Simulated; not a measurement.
**A computed series for LaFePO: response to strain**

Take LaFePO (space group P4/nmm, No. 129; non-magnetic; a cell from a computed database, its experimental status unchecked) as the base.

```
LaFePO
1.0
    3.88251     0.00000     0.00000
    0.00000     3.88251     0.00000
    0.00000     0.00000     8.37545
La Fe P O
2 2 2 2
Direct
  0.50000   0.00000   0.15287
  0.00000   0.50000   0.84713
  0.00000   0.00000   0.50000
  0.50000   0.50000   0.50000
  0.50000   0.00000   0.62440
  0.00000   0.50000   0.37560
  0.00000   0.00000   0.00000
  0.50000   0.50000   0.00000
```

Cartesian axes are those of the cell as printed.

Strains are applied to the cell and any free atomic positions relax; under biaxial strain the out-of-plane vector relaxes too; under stress the whole cell relaxes.

All numbers come from PBEsol (PAW; 420 eV plane waves; spin-orbit coupling left out).

Notes on the quantities. energy relative to the base: free energy F.

```csv
change,energy relative to the base,volume per atom,space group
base,0 meV/atom,15.78 Å³,P4/nmm (No. 129)
"biaxial strain +4.19 %, plane normal [001], relaxed out of plane",–,16.42 Å³,P4/nmm (No. 129)
isotropic strain +0.47 %,[?],16.00 Å³,P4/nmm (No. 129)
tensor shear ε_xz = −0.66 %,+0.4 meV/atom,15.78 Å³,P2_1/m (No. 11)
"uniaxial stress, 1 GPa compression along z",+0.5 meV/atom,15.70 Å³,P4/nmm (No. 129)
```

Complete the table.


- isotropic strain +0.47 %, energy relative to the base: +1.1 meV/atom

Without a gap, meshes like the base's 12×12×6 leave anisotropic stresses uncertain by several tenths of a GPa, and small strain energies with them. Stability under load was not tested beyond the relaxation. Seeded moments were not kept for the base. No Hubbard U is applied and the magnetic state is the run's own (LaFePO not spin-polarised; LaFePO non-magnetic); small cells can't hold the antiferromagnetic order that many such compounds have, so gaps and moments can be off. All final runs are without spin polarisation.
